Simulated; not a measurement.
Base system: VN in the rock salt structure (space group Fm-3m, No. 225; a = 4.103 Å; weakly magnetic (sensitive to the mesh)). Axes: x, y, z lie along the cube axes.

The values are results of DFT with r2SCAN, PAW potentials and a 500 eV plane-wave cutoff, no SOC, not measurements.

Strains are applied to the cell and any free atomic positions relax; under biaxial strain the out-of-plane vector relaxes too; under stress the whole cell relaxes.

One change was made to it. Results:

```tsv
quantity	base	after
volume per atom	8.63 Å³	8.85 Å³
energy relative to the base (free energy F)	0 meV/atom	+5.8 meV/atom
```

Name the change that was made.
(A) uniaxial stress, 8 GPa tension along z
(B) tensor shear ε_yz = +3.35 %
(C) tensor shear ε_xy = −1.48 %
(D) biaxial strain +3.17 %, plane normal [111], relaxed out of plane

A, uniaxial stress, 8 GPa tension along z. For comparison, the energy relative to the base in the other runs: tensor shear ε_xy = −1.48 % gives +3.0 meV/atom; biaxial strain +3.17 %, plane normal [111], relaxed out of plane gives +13 meV/atom; tensor shear ε_yz = +3.35 % gives +11 meV/atom.

The magnetic state is the one reached from the starting moments; the real material's order can differ, and small cells can't hold many antiferromagnetic ones. Without a gap, meshes like the base's 19×19×19 leave anisotropic stresses uncertain by several tenths of a GPa, and small strain energies with them. Stability under load was not tested beyond the relaxation. Starting moments died away, wholly or in part, for the base; another magnetic solution may exist.
